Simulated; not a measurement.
## K2S: tensor shear ε_xy = +1.43 %

Base system: K2S in the anti-fluorite structure (space group Fm-3m, No. 225; a = 7.336 Å). Axes: x, y, z lie along the cube axes.

Perturbation: a pure shear with ε_xy = ε_yx = 0.0143, atoms relaxed at fixed cell.

Calculations: PBEsol, PAW, 420 eV (without spin-orbit coupling). Γ-centred 8×8×8 mesh, Fermi–Dirac width 0.05 eV.

Space group: Immm (No. 71) (base Fm-3m (No. 225))
Shortest interatomic distance: 3.157 Å (base 3.177 Å)
Energy relative to the base (free energy F): +0.8 meV/atom
Pressure (mean of the normal stresses, compression positive): 0.01 GPa (base 0.01 GPa)
Band gap: 2.32 eV (base 2.35 eV)
Gap character: indirect, X → Γ
Electron mass: 0.35 mₑ (at Γ) (base 0.35 mₑ (at Γ))
Largest internal atomic displacement: 0.018 Å
Stress (xx, yy, zz, yz, xz, xy; compression positive): (0.01, 0.01, 0.01, 0.00, 0.00, -0.26) GPa

Final structure:

```
K2S
1.0
    0.05245     3.66799     3.66799
    3.66799     0.05245     3.66799
    3.72044     3.72044     0.00000
K S
2 1
Direct
  0.24760   0.24760   0.25240
  0.75240   0.75240   0.74760
  0.00000   0.00000   0.00000
```

The cells carry an imposed strain or load. Effective masses come from finite differences of ±0.01 Å⁻¹. No phonon test of stability was made. k-point labels follow each cell's own Brillouin zone.
